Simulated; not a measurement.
```yaml
crystal:
  lattice:
    - [4.02460, 0.00000, 0.00000]
    - [0.00000, 4.02460, 0.00000]
    - [0.00000, 0.00000, 24.01700]
  atoms:
    - { symbol: K, position: [0.00000, 0.00000, 0.99864] }
    - { symbol: O, position: [0.50000, 0.50000, 0.99942] }
    - { symbol: Ta, position: [0.50000, 0.50000, 0.08322] }
    - { symbol: O, position: [0.50000, 0.00000, 0.08312] }
    - { symbol: O, position: [0.00000, 0.50000, 0.08312] }
    - { symbol: K, position: [0.00000, 0.00000, 0.16697] }
    - { symbol: O, position: [0.50000, 0.50000, 0.16703] }
    - { symbol: Ta, position: [0.50000, 0.50000, 0.25081] }
    - { symbol: O, position: [0.50000, 0.00000, 0.25082] }
    - { symbol: O, position: [0.00000, 0.50000, 0.25082] }
    - { symbol: K, position: [0.00000, 0.00000, 0.33462] }
    - { symbol: O, position: [0.50000, 0.50000, 0.33461] }
    - { symbol: Ta, position: [0.50000, 0.50000, 0.41839] }
    - { symbol: O, position: [0.50000, 0.00000, 0.41845] }
    - { symbol: O, position: [0.00000, 0.50000, 0.41845] }
    - { symbol: K, position: [0.00000, 0.00000, 0.50255] }
    - { symbol: O, position: [0.50000, 0.50000, 0.50219] }
    - { symbol: Ta, position: [0.50000, 0.50000, 0.58610] }
    - { symbol: O, position: [0.50000, 0.00000, 0.58713] }
    - { symbol: O, position: [0.00000, 0.50000, 0.58713] }
    - { symbol: Na, position: [0.00000, 0.00000, 0.66935] }
    - { symbol: O, position: [0.50000, 0.50000, 0.66847] }
    - { symbol: Nb, position: [0.50000, 0.50000, 0.75082] }
    - { symbol: O, position: [0.50000, 0.00000, 0.75089] }
    - { symbol: O, position: [0.00000, 0.50000, 0.75089] }
    - { symbol: Na, position: [0.00000, 0.00000, 0.83322] }
    - { symbol: O, position: [0.50000, 0.50000, 0.83323] }
    - { symbol: Nb, position: [0.50000, 0.50000, 0.91546] }
    - { symbol: O, position: [0.50000, 0.00000, 0.91438] }
    - { symbol: O, position: [0.00000, 0.50000, 0.91438] }
```

Computed with PBE (plane waves to 420 eV, PAW). Scalar-relativistic, without spin–orbit coupling; the runs are not spin-polarised; PBE gaps are too small against experiment. Its k-point mesh 6×6×1, Fermi–Dirac width 0.01 eV.

**Question.** This cell holds two materials in layers. Name them, and give its gap.

**Answer.** A (001) superlattice of 4 unit cells of KTaO3 and 2 of NaNbO3 (both in the cubic perovskite type), in-plane lattice that of KTaO3; the cell holds K4O18Ta4Na2Nb2 (NaNbO3 held in this type, which need not be the stable form; untilted, as the cell's symmetry holds it, where a distortion can lie lower).
- strain of bulk NaNbO3 held on this lattice, in plane and along the normal = +1.22 %, then -0.42 %
- PBE gap of the superlattice over the mesh and listed points off it = 1.57 eV
